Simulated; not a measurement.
Start of a relaxation of InS on GaSe (InS a predicted or substrate-bound sheet, here free; layers strained to one cell):

```
CELL_PARAMETERS angstrom
      3.77091     0.00000     0.00000
     -1.88546     3.26571     0.00000
      0.00000     0.00000    31.10000
ATOMIC_POSITIONS crystal
  Se 0.66667 0.33333 0.28939
  Ga 0.33333 0.66667 0.32701
  Ga 0.33333 0.66667 0.40611
  Se 0.66667 0.33333 0.44373
  S  0.00000 0.00000 0.54341
  In 0.66667 0.33333 0.58167
  In 0.66667 0.33333 0.67235
  S  0.00000 0.00000 0.71061
```

All values below come from PBE+D3(BJ) (plane waves to 420 eV, PAW). Spin–orbit coupling is left out. Its k-point mesh 9×9×1, Fermi–Dirac width 0.01 eV. A dipole correction is on.

Held fixed: the whole cell; free forces relaxed under 0.012 eV/Å.

### Question
What does it relax into, and how much energy is released?

### Answer
The energy falls by 0.034 eV, and the end has space group P3m1, which the start had and the run cannot lower; the largest move of an atom within the cell is 0.068 Å (S5).

```
CELL_PARAMETERS angstrom
      3.77091     0.00000     0.00000
     -1.88546     3.26571     0.00000
      0.00000     0.00000    31.10000
ATOMIC_POSITIONS crystal
  Se 0.66667 0.33333 0.29000
  Ga 0.33333 0.66667 0.32796
  Ga 0.33333 0.66667 0.40658
  Se 0.66667 0.33333 0.44437
  S  0.00000 0.00000 0.54121
  In 0.66667 0.33333 0.58141
  In 0.66667 0.33333 0.67123
  S  0.00000 0.00000 0.71152
```
